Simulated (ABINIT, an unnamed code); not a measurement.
An unnamed-code input for a self-consistent single point of SiSe2 (Ibam, 6 atoms in the cell) (DFT, PBE, plane waves, default PAW files):

Unnamed-code input:
```yaml
# SiSe2
crystal:
  lattice:
    - [-3.28885700, 4.65380400, 2.89179500]
    - [3.28885700, -4.65380400, 2.89179500]
    - [3.28885700, 4.65380400, -2.89179500]
  atoms:
    - { symbol: Si, position: [0.75000000, 0.75000000, 0.00000000] }
    - { symbol: Si, position: [0.25000000, 0.25000000, 0.00000000] }
    - { symbol: Se, position: [0.37364000, 0.68927000, 0.06291000] }
    - { symbol: Se, position: [0.62636000, 0.31073000, 0.93709000] }
    - { symbol: Se, position: [0.12636000, 0.18927000, 0.31563000] }
    - { symbol: Se, position: [0.87364000, 0.81073000, 0.68437000] }
kpoints:
  mp_grid:
    grid: [3, 3, 3]
hamiltonian:
  xc: pbe
  pseudopotentials:
    kind: paw
scf:
  occupations:
    method: fixed
output:
  forces: true
  eigenvalues: true
  stress: true
```

**Question.** Translate this input to ABINIT.

**Answer.** One input that does it (others would too):

```
# SiSe2, PseudoDojo nc-sr-05 PBE standard
pp_dirpath "./"
pseudos "Si.upf, Se.upf"
acell 3*1.0
rprim
        -6.2150389931    8.7944149977    5.4647005586
         6.2150389931   -8.7944149977    5.4647005586
         6.2150389931    8.7944149977   -5.4647005586
natom 6
ntypat 2
znucl 14 34
typat 1 1 2 2 2 2
xred
         0.7500000000    0.7500000000    0.0000000000
         0.2500000000    0.2500000000    0.0000000000
         0.3736400000    0.6892700000    0.0629100000
         0.6263600000    0.3107300000    0.9370900000
         0.1263600000    0.1892700000    0.3156300000
         0.8736400000    0.8107300000    0.6843700000
ecut 43
occopt 1
nband 38
kptopt 1
ngkpt 3 3 3
nshiftk 1
shiftk 0 0 0
nstep 60
tolvrs 1.0e-10
diemac 9
prtwf 0
prtden 0
prtvol 1
enunit 1
```

Basis, cutoffs, solver keys and any potentials are the target program's own. This input uses DFT, PBE, plane waves, norm-conserving pseudopotentials (PseudoDojo nc-sr-05 PBE standard).

The starting cell comes from a database of computed structures (which also holds hypothetical and non-ambient phases and stackings), without a prior relaxation at this level. Its lattice was rescaled by a random factor within 2.5 % of one. For this run, on top of that: lattice scaled by 0.98.
